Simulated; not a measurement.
Starting structure for a slab of composition MoP (14 atoms a cell, 20.7 Å from the lowest to the highest atom), built from the crystal MoP of space group 187, at the in-plane lattice given.

```xyz
14
Lattice="3.2348 0.0000 0.0000 -1.6174 2.8014 0.0000 0.0000 0.0000 38.0000" Properties=species:S:1:pos:R:3 pbc="T T T"
Mo     0.0000     0.0000     9.5911
P      0.0000     1.8676     8.0000
Mo     0.0000     0.0000    12.7734
P      0.0000     1.8676    11.1823
Mo     0.0000     0.0000    15.9557
P      0.0000     1.8676    14.3646
Mo     0.0000     0.0000    19.1380
P      0.0000     1.8676    17.5468
Mo     0.0000     0.0000    22.3203
P      0.0000     1.8676    20.7291
Mo     0.0000     0.0000    25.5025
P      0.0000     1.8676    23.9114
Mo     0.0000     0.0000    28.6848
P      0.0000     1.8676    27.0937
```

Method: PBE (plane waves to 420 eV, PAW).

Slab: 14 atoms; k 12x12x1, smearing 0.1 eV, dipole-corrected; the 5 lowest atoms held, the rest relaxed; symmetry of the start imposed; no spin, no spin-orbit, no U.

Problem. Give the relaxed structure and the energy gained.

Solution. the energy falls by 0.19 eV. Largest moves (Å, atoms counted from 1):

| atom | Δx | Δy | Δz |
|---|---|---|---|
| P14 | 0.00 | 0.00 | 0.16 |
| P12 | 0.00 | 0.00 | 0.07 |
| Mo11 | 0.00 | 0.00 | 0.07 |
| Mo9 | 0.00 | 0.00 | 0.05 |
| P10 | 0.00 | 0.00 | 0.04 |
| Mo7 | 0.00 | 0.00 | 0.03 |

Path of the relaxation:

| step | E − E_final (eV) | largest force component (eV/Å) |
|---|---|---|
| 1 | 0.193 | 2.140 |
| 2 | 0.016 | 0.677 |
| 3 | 0.001 | 0.129 |
| 4 | 0.000 | 0.029 |
| 5 | 0.000 | 0.030 |
